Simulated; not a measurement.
A geometry from early in the relaxation of a constructed model of the (111) surface of fcc Al, a layer of Mg in place of the second plane (bottom of the slab: a bare face, its two planes held).

```yaml
crystal:
  lattice:
    - [2.85810, 0.00000, 0.00000]
    - [-1.42905, 2.47518, 0.00000]
    - [0.00000, 0.00000, 28.00000]
  atoms:
    - { symbol: Al, position: [0.33333, 0.66667, 0.28735] }
    - { symbol: Al, position: [0.66667, 0.33333, 0.37070] }
    - { symbol: Al, position: [0.00000, 0.00000, 0.45404] }
    - { symbol: Al, position: [0.33333, 0.66667, 0.53739] }
    - { symbol: Mg, position: [0.66667, 0.33333, 0.62502] }
    - { symbol: Al, position: [0.00000, 0.00000, 0.71265] }
```

Slab: 6 atoms, 11.9 Å thick at the start with caps and adatoms (thin: gaps and levels are the slab's own); k 15x15x1, smearing 0.1 eV, dipole-corrected; one frame; held to the start's symmetry, so lower structures may exist; no spin, no spin-orbit, no U.

**Question.** Which of the free atoms feel forces over three tenths of the largest in PBE, and what are they? Held atoms (counted from 1): 1, 2.

**Answer.** 

```csv
atom,Fx (eV/Å),Fy,Fz
Al6,0.00,0.00,0.20
Al4,0.00,0.00,-0.09
Mg5,0.00,0.00,-0.07
```
